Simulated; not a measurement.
Ca3PN (Pm-3m), PBEsol, rigid bands run with an electronic-structure code: band gap 0.70 eV, N_c = 1.20e19 cm⁻³ and N_v = 1.52e19 cm⁻³ at 300 K, conductivity masses of 0.365 mₑ (electrons) and 0.377 mₑ (holes). Take k_BT = 0.02585 eV.

**Question.** Find the intrinsic carrier density and the intrinsic Fermi level.

**Answer.** n_i = √(N_c N_v) exp(−E_g/2k_BT) = 1.35e19 × exp(−13.54) = 1.8e13 cm⁻³. The level lies (k_BT/2) ln(N_v/N_c) = 3 meV from mid-gap (positive towards the conduction band). Each 0.1 eV added to the gap lowers n_i by a factor of 6.9.

**Question.** A film of it is 5 nm thick. Estimate the confinement energies in an infinite well.

**Answer.** ħ²π²/(2m t²) = 0.376 eV·nm²/(m/mₑ × t²) gives 41.2 meV for electrons and 39.9 meV for holes, so the gap would widen to about 0.78 eV. Finite barriers and nonparabolic bands lower this, and with several valleys or bands the heaviest mass along the normal sets the lowest level, not this average.

**Question.** What built-in voltage has an abrupt junction with N_A = 1e16 and N_D = 1e17 cm⁻³, all dopants ionised?

**Answer.** V_bi = E_g/e − (k_BT/e) ln(N_c N_v/(N_A N_D)) = 0.70 − 0.02585 × 12.11 = 0.39 V. It follows the computed gap one for one.

Rigid, parabolic bands with the computed gap; masses take one relaxation time for all states. Spin-orbit coupling is left out; where it splits the top of the valence band, N_v and the p-type Seebeck coefficient come out somewhat high without it.

Formula and space group known from diffraction (Crystallography Open Database), not checked to be the room-temperature form: Ca3PN (Pm-3m).
